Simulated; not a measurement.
Run on BaCuTeF (P4/nmm, 8 atoms in the cell): zone-centre phonon calculation.

Method: LDA (PW92), default PAW files made with PBE (plane waves).

```yaml
crystal:
  lattice:
    - [4.42657, 0.00000, 0.00000]
    - [0.00000, 4.42657, 0.00000]
    - [0.00000, 0.00000, 9.47902]
  atoms:
    - { symbol: Ba, position: [0.00000, 0.50000, 0.65883] }
    - { symbol: Ba, position: [0.50000, 0.00000, 0.34117] }
    - { symbol: Cu, position: [0.00000, 0.00000, 0.00000] }
    - { symbol: Cu, position: [0.50000, 0.50000, 0.00000] }
    - { symbol: Te, position: [0.50000, 0.00000, 0.84088] }
    - { symbol: Te, position: [0.00000, 0.50000, 0.15912] }
    - { symbol: F, position: [0.50000, 0.50000, 0.50000] }
    - { symbol: F, position: [0.00000, 0.00000, 0.50000] }
```

Reference input (self-consistent single point, DFT, LDA (PW92), plane waves, default PAW files made with PBE): basis.ecutwfc = 30.9 Ry; kpoints.mp_grid.grid = 6 6 3; hamiltonian.xc = lda; hamiltonian.pseudopotentials = {kind: paw} (the program's default PAW files); scf.occupations.method = fermi_dirac; scf.occupations.width = 0.0007 Ry. This run's input differs from it in these lines:

Input:
```diff
@@ -22,7 +22,7 @@
 scf:
-  occupations: { method: fermi_dirac, width: 0.0007 Ry }
-output:
-  forces: true
-  eigenvalues: true
-  stress: true
+  occupations: { method: fixed }
+phonons:
+  method: dfpt
+  dielectric: true
+  rigid_motions: translations
```

Log, with long lists cut:

```
SCF iter   1: F=—  HF=-39922.426526 eV  |F-HF|=—  |Δ(HF+E_count)|=         —  Δρ=1.28e-2  dr2=1.97e-1  ethr=1.77e-3  ⟨swp⟩=5.0  Hψ=9495  notcnv=0  defer=329
all-band conjugate gradients solve this SCF's bands
preconditioner: auto → Resta (q_TF=auto, 2.477 Å⁻¹)
SCF iter   2: F=—  HF=-39922.390296 eV  |F-HF|=—  |Δ(HF+E_count)|=   3.62e-2  Δρ=6.73e-3  dr2=5.76e-2  ethr=1.89e-4  ⟨swp⟩=2.0  Hψ=4621  notcnv=0  defer=353
   [... lines left out ...]
SCF iter   9: F=—  HF=-39922.375553 eV  |F-HF|=—  |Δ(HF+E_count)|=   2.29e-8  Δρ=2.56e-6  dr2=9.07e-9  ethr=1.28e-10  ⟨swp⟩=2.0  Hψ=3824  notcnv=0  defer=220
SCF iter  10: F=—  HF=-39922.375553 eV  |F-HF|=—  |Δ(HF+E_count)|=  2.11e-10  Δρ=1.49e-6  dr2=2.90e-9  ethr=8.72e-12  ⟨swp⟩=2.0  Hψ=3432  notcnv=0  defer=220
SCF iter  11: F=—  HF=-39922.375553 eV  |F-HF|=—  |Δ(HF+E_count)|=  5.24e-10  Δρ=4.85e-7  dr2=2.75e-10  ethr=2.78e-12  ⟨swp⟩=2.1  Hψ=4222  notcnv=0  defer=220
SCF iter  12: F=-39922.375553 eV  HF=-39922.375553 eV  |F-HF|=1.46e-11  |Δ(HF+E_count)|=  5.09e-11  Δρ=1.30e-7  dr2=2.70e-11  ethr=1.00e-12  ⟨swp⟩=17.7  Hψ=20789  notcnv=0
SCF 1 converged in 12 iterations: F = -39922.375553 eV  dr2 = 2.70e-11
DFPT response loops at Γ: preconditioner auto → Resta (q_TF=auto, 2.477 Å⁻¹)  ε∞=8.3 (no band partly filled) …
── the response to a field inside a basis, on 12×12×6 k-points: an SCF that follows is theirs, and a resumed run solves both again ──
Crystal: 8 atoms, lattice volume = 185.736 Å³
Bands: 53, of which v1, the nominal top of the filled ones, is band 52 counted from 1 (51 counted from 0)
k-points: 63 of 864
Initial density: handed on by an earlier stage of this run
Initial wavefunctions: pseudopotential atomic-orbital guess (no wavefunctions were taken with the density)
Eigensolver: Dense (63 Hₖ)
   [... lines left out ...]
WARN: field response: ε∞ stands inside a basis, on 12×12×6 points …
Free energy (F): -39922.375553 eV
Fermi energy:    9.657411 eV
   [... lines left out ...]
        -37.97      2             0.0000
         59.53      1             2.1057
         60.57      1             0.1380
   [... 14 lines left out ...]
  optical modes at Γ + LO–TO along q̂ = [0.0000, 0.0000, 1.0000]:
      ω (cm⁻¹)  modes    IR ((D/Å)²/amu)
        -37.97      2             0.0000
         60.57      2             0.2761
         73.71      1             0.3033
   [... 11 lines left out ...]
```

The ground state converged in 12 iterations; with the second SCF, on the denser mesh for the field response, the run took 18. 

Summary of the result:
```
Property                                                                                                                                                                                       Value
----------------------------------------------------------------------------------------  ----------------------------------------------------------------------------------------------------------
Free energy E − TS (on the zero of these files)                                                                                                                                       -39922.3756 eV
Top of the valence band (on the code's own zero)                                                                                                                                             9.66 eV
Gap on the k-point mesh                                                                                                                                                                      0.88 eV
Zone-centre frequencies (cm⁻¹; negative means imaginary)                                  -38, -38, 0, 0, 0, 60, 61, 61, 78, 78, 92, 100, 100, 108, 115, 119, 119, 130, 164, 164, 168, 211, 211, 221
ε∞ on 12×12×6 k-points, which may be far from converged in small-gap cells (xx, yy, zz)                                                                                            7.96, 7.96, 5.04
Born charges at that mesh (mean of the diagonal, e)                                                                         Ba 3.07, Ba 3.07, Cu 0.91, Cu 0.91, Te -2.12, Te -2.12, F -1.86, F -1.86
```

The starting cell comes from a database of computed structures (which also holds hypothetical and non-ambient phases and stackings), without a prior relaxation at this level. Forces of up to 0.34 eV/Å and a tension of about 5 GPa remain in it, so the imaginary pair of modes doesn't show that the relaxed crystal is unstable. Its lattice was rescaled by up to half a per cent. Spin-orbit coupling is off. The frequencies listed for the zone centre hold no LO-TO term.

Cost on one core of a shared machine: roughly 20 min.
